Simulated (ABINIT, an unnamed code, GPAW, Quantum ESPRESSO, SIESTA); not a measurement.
# SrMg₆B (Amm2, 8 atoms in the cell) computed with different codes at matched settings

Self-consistent single point.

```
SrMg6B
1.0
    4.66552     0.00000     0.00000
    0.00000     2.94037     7.01529
    0.00000    -2.94037     7.01529
Sr Mg B
1 6 1
Direct
  0.50000   0.20101   0.20101
  0.50000   0.69876   0.19160
  0.50000   0.19160   0.69876
  0.00000   0.81340   0.34840
  0.00000   0.34840   0.81340
  0.00000   0.36775   0.36775
  0.00000   0.79661   0.79661
  0.50000   0.58248   0.58248
```

All programs got the same cell, k-point mesh and kind of occupations (in the unnamed code's words: kpoints.mp_grid.grid = 4 3 3; scf.occupations.method = fermi_dirac; scf.occupations.width = 0.01 Ry); potentials, basis and cutoffs are each program's usual ones.

```csv
code,model,pressure (GPa),largest force (eV/Å),k-points,cutoff
SIESTA,"GGA PBEsol, numerical atomic orbitals DZP, PseudoDojo PBEsol standard norm-conserving potentials (rewritten from UPF to PSML)",1.57,0.331,20,grid 300 Ry
GPAW,"PBEsol, GPAW PAW datasets PBEsol (made by gpaw-setup)",–,0.115,12,900 eV
Quantum ESPRESSO,"PBEsol, GBRV 1.5 ultrasoft (PBESOL) pseudopotentials",-0.82,0.116,12,40 Ry
ABINIT,"PBEsol, norm-conserving pseudopotentials (PseudoDojo nc-sr-04 PBEsol standard)",-0.80,0.122,12,1143 eV
unnamed code,"PBEsol, PAW files made with PBE",-0.83,0.115,12,default
```

Size of the force on each atom (eV/Å): Sizes of forces hide their directions.

```csv
code,Sr1,Mg2,Mg3,Mg4,Mg5,Mg6,Mg7,B8
SIESTA,0.114,0.272,0.272,0.281,0.281,0.288,0.093,0.331
GPAW,0.012,0.074,0.074,0.048,0.048,0.007,0.052,0.115
Quantum ESPRESSO,0.017,0.071,0.071,0.049,0.049,0.002,0.047,0.116
ABINIT,0.016,0.078,0.078,0.049,0.049,0.007,0.047,0.122
unnamed code,0.017,0.070,0.070,0.047,0.047,0.001,0.047,0.115
```

A dash marks a value that a program does not give, or that is left out as unsure.

The spread over the programs that give each value: pressure within 2.40 GPa; largest force within 0.216 eV/Å.

The starting cell comes from a database of computed structures (which also holds hypothetical and non-ambient phases and stackings), without a prior relaxation at this level. On the unnamed code's run: Without a gap this mesh is coarse (it stands for a supercell whose shortest vector is 18 Å).

Task: Why do the programs differ, and what cannot be compared?

Result: Differences of this kind can come from the potentials, where these differ, and from what each basis and cutoff leave unconverged. The zero of total energies and Fermi levels follows the potentials and each program's conventions, so they are not compared here. SIESTA uses small atom-centred bases, whose incompleteness enters pressures, forces and empty levels differently from a plane-wave cutoff. The unnamed code's pressure is given at a fixed set of plane waves, as the other plane-wave codes print theirs. The smearing widths agree to well under one per cent, so they do not explain the differences. The pressure of GPAW is left out: its cutoff lies under the one at which its stress was checked. The programs reduce the same mesh by symmetry to different extents, which changes the work and not the result. In the pressure, SIESTA (by 2.39) lies more than 1 GPa from the median of the plane-wave programs. In the force vectors, SIESTA (by 0.290) lies more than 0.08 eV/Å from the median of the plane-wave programs.

The shared mesh is coarse (it stands for a supercell whose shortest vector is 18 Å), so the values are not converged in it.

Left out of this page: CP2K (unsound by tests on forces, stress, charge or solver warnings); Elk and FLEUR (not drawn, or without a comparable value).

The unnamed code is a quantum-chemistry and plane-wave program.

Keys are those of the unnamed code.
